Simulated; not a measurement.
Start of a relaxation of (ZnSe)6/(MgS)6 wurtzite (0001) superlattice on ZnSe (ZnSe and MgS held in this type, which need not be the stable form):

```
CELL_PARAMETERS angstrom
      4.04758     0.00000     0.00000
     -2.02379     3.50530     0.00000
      0.00000     0.00000    39.39223
ATOMIC_POSITIONS crystal
  Zn 0.33333 0.66667 0.00000
  Se 0.33333 0.66667 0.06344
  Zn 0.66667 0.33333 0.08437
  Se 0.66667 0.33333 0.14781
  Zn 0.33333 0.66667 0.16873
  Se 0.33333 0.66667 0.23218
  Zn 0.66667 0.33333 0.25310
  Se 0.66667 0.33333 0.31654
  Zn 0.33333 0.66667 0.33746
  Se 0.33333 0.66667 0.40091
  Zn 0.66667 0.33333 0.42183
  Se 0.66667 0.33333 0.48527
  Mg 0.33333 0.66667 0.50594
  S  0.33333 0.66667 0.56783
  Mg 0.66667 0.33333 0.58824
  S  0.66667 0.33333 0.65013
  Mg 0.33333 0.66667 0.67054
  S  0.33333 0.66667 0.73243
  Mg 0.66667 0.33333 0.75284
  S  0.66667 0.33333 0.81473
  Mg 0.33333 0.66667 0.83514
  S  0.33333 0.66667 0.89703
  Mg 0.66667 0.33333 0.91744
  S  0.66667 0.33333 0.97933
```

The numbers are results of PBE (plane waves to 420 eV, PAW), not measurements. No spin–orbit coupling. Its k-point mesh 9×9×1, Fermi–Dirac width 0.01 eV.

Held fixed: cell quantities a, b, angles; free forces relaxed under 0.02 eV/Å.

Question: What does it relax into, and how much energy is released?

Answer: The energy falls by 0.094 eV, and the end has space group P3m1, which the start had and the run cannot lower.

```
CELL_PARAMETERS angstrom
      4.04758     0.00000     0.00000
     -2.02379     3.50530     0.00000
      0.00000     0.00000    39.52473
ATOMIC_POSITIONS crystal
  Zn 0.33333 0.66667 0.99927
  Se 0.33333 0.66667 0.06238
  Zn 0.66667 0.33333 0.08335
  Se 0.66667 0.33333 0.14640
  Zn 0.33333 0.66667 0.16746
  Se 0.33333 0.66667 0.23048
  Zn 0.66667 0.33333 0.25155
  Se 0.66667 0.33333 0.31457
  Zn 0.33333 0.66667 0.33564
  Se 0.33333 0.66667 0.39867
  Zn 0.66667 0.33333 0.41969
  Se 0.66667 0.33333 0.48250
  Mg 0.33333 0.66667 0.50703
  S  0.33333 0.66667 0.56950
  Mg 0.66667 0.33333 0.58952
  S  0.66667 0.33333 0.65190
  Mg 0.33333 0.66667 0.67189
  S  0.33333 0.66667 0.73426
  Mg 0.66667 0.33333 0.75425
  S  0.66667 0.33333 0.81663
  Mg 0.33333 0.66667 0.83662
  S  0.33333 0.66667 0.89900
  Mg 0.66667 0.33333 0.91900
  S  0.66667 0.33333 0.98172
```
